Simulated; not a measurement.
CsCl-type RbAu was calculated with HSE06+SOC (plane waves, PAW).

Numerical settings: plane-wave cutoff 460 eV, 6×6×6 k mesh, Fermi–Dirac smearing 0.01 eV, PAW data made under PBE.

Cell (measured lattice):

Space group Pm-3m (No. 221); a = 4.098 Å, b = 4.098 Å, c = 4.098 Å, α = 90.00°, β = 90.00°, γ = 90.00°

```
atom  site  symmetry       x       y       z
----  ----  --------  ------  ------  ------
Au      1a      m-3m  0.0000  0.0000  0.0000
Rb      1b      m-3m  0.5000  0.5000  0.5000
```

Question: What does this level give for the band gap, smallest direct gap on the k points sampled and Γ–Γ gap?

Answer: 
* **band gap**: 0.29 eV (on the SCF k mesh) (indirect)
* **smallest direct gap on the k points sampled**: 1.35 eV
* **Γ–Γ gap**: 8.15 eV

Note: cell and atoms aren't relaxed at this level (pressure 1.0 GPa).

Computed values are for the static lattice.

Computing time: very roughly 5 core-minutes.
